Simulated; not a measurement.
## A computed series for MgSe: response to strain

Take MgSe in the rock salt structure (space group Fm-3m, No. 225) as the base.

```yaml
crystal:
  lattice:
    - [0.00000, 2.72478, 2.72478]
    - [2.72478, 0.00000, 2.72478]
    - [2.72478, 2.72478, 0.00000]
  atoms:
    - { symbol: Mg, position: [0.00000, 0.00000, 0.00000] }
    - { symbol: Se, position: [0.50000, 0.50000, 0.50000] }
```

Cartesian axes are those of the cell as printed.

Strains are applied to the cell and any free atomic positions relax; under biaxial strain the out-of-plane vector relaxes too.

All numbers come from PBEsol/PAW, no spin-orbit coupling.

Candidates:
(a) biaxial strain +0.42 %, plane normal [111], relaxed out of plane
(b) biaxial strain +0.83 %, plane normal [111], relaxed out of plane
(c) biaxial strain +1.25 %, plane normal [111], relaxed out of plane
(d) biaxial strain −1.67 %, plane normal [111], relaxed out of plane
(e) biaxial strain +2.50 %, plane normal [111], relaxed out of plane

Order them by out-of-plane strain, lowest first.

(e) biaxial strain +2.50 %, plane normal [111], relaxed out of plane (-1.47 %), (c) biaxial strain +1.25 %, plane normal [111], relaxed out of plane (-0.74 %), (b) biaxial strain +0.83 %, plane normal [111], relaxed out of plane (-0.49 %), (a) biaxial strain +0.42 %, plane normal [111], relaxed out of plane (-0.25 %), (d) biaxial strain −1.67 %, plane normal [111], relaxed out of plane (+0.99 %)

No phonon test of stability was made.
